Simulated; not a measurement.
Seebeck coefficient (μV/K, mean over directions) of p-type YN (Fm-3m) against carrier density, HSE06, rigid bands. Computed gap 1.05 eV; densities at which minority carriers matter at this gap, or further valleys turn the trend, are left out. Conductivity mass 0.48 mₑ (harmonic mean over directions), N_v = 3.5e19 cm⁻³ at 300 K.

```
hole density  300 K  500 K
------------  -----  -----
1e16 cm⁻³       915    984
1e17 cm⁻³         …    786
1e18 cm⁻³       519    588
3e18 cm⁻³       425    493
1e19 cm⁻³       323    390
3e19 cm⁻³       233    298
1e20 cm⁻³       144    202
3e20 cm⁻³        81      …
1e21 cm⁻³        41     71
```

**Question.** What belongs in the gaps?

**Answer.** 
- 1e17 cm⁻³, 300 K: 717
- 3e20 cm⁻³, 500 K: 126

Rigid bands with a gap fixed in temperature, one relaxation time for all states, no polarons or phonon drag, and whether or not such doping can be reached. Spin-orbit coupling is left out; where it splits the top of the valence band, N_v and the p-type Seebeck coefficient come out somewhat high without it. Geometry: cell and atoms relaxed with PBEsol.
